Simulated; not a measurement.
Tunnelling through a barrier is set by its complex band structure: the current falls as exp(−2κd) with the smallest κ.

```
CELL_PARAMETERS angstrom
      3.94621     0.00000     0.00000
      0.00000     3.94621     0.00000
      1.97310    -1.97310     2.79039
ATOMIC_POSITIONS crystal
  Ba 0.00000 0.00000 0.00000
  O  0.50000 0.50000 0.00000
```

The cell is taken as given; by r2SCAN it stands under a pressure of -1.4 GPa.

Transport runs along the normal of the first two printed cell vectors, the (001) plane of the conventional cell.

The gap is the functional's own, uncorrected, and κ follows it; spin-orbit coupling is left out. Mid-gap means the computed energy nearest the middle.

### Question
State the band gap and the smallest decay constant κ at mid-gap according to r2SCAN run with an electronic-structure code.

### Answer
Gap 2.44 eV on a 12×12×12 mesh; κ = 0.272 1/Å, at the zone centre.
